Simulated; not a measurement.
**SiH2 on the (100) surface of germanium (2x1 monohydride; a constructed slab, bottom: dihydride, held), one in a cell of 66 Å², started at the site 'bridge H-H (span 4.1 Å)'**

Level of theory: r2SCAN, at the PBE geometry (plane waves to 500 eV, PAW).

Slab: 47 atoms, 12.3 Å thick at the start with caps and adatoms under the adsorbate (thin: gaps and levels are the slab's own); k 3x3x1, smearing 0.01 eV, dipole-corrected; single point; on the structure that PBE left under its start's symmetry; no spin, no spin-orbit, no U, no dispersion correction. At the end its Si lies 2.69 Å from each of two Ge, clearly longer than a normal Si–Ge bond. The mirror plane between these two Ge was kept, so SiH2 could not insert into one Ge–H bond, the usual way for a silylene to bind; the energy is that of this weakly bound, symmetry-held structure, not of the most stable adsorbed state. In PBE it is, or lies within 0.03 eV of, the lowest of the starts that converged; the order may differ at this level.

```yaml
adsorption energy against SiH4(g) − H2(g) at the same level: 2.27 eV
change_of_the_step_from_the_bottom_to_the_top_vacuum_level_against_the_clean_slab: 0.088 eV
height of the binding atom over the mean of the host atoms within 0.3 Å of the top one: 0.332 Å
nearest_host_atoms_of_the_binding_atom: H at 2.22 Å, H at 2.22 Å, Ge at 2.69 Å
note: the adsorbate left its starting site by 0.5 Å
cost: about 8 core-minutes (a rough figure)
```

A negative adsorption energy means that the adsorbate is more stable on the surface than in its reference.
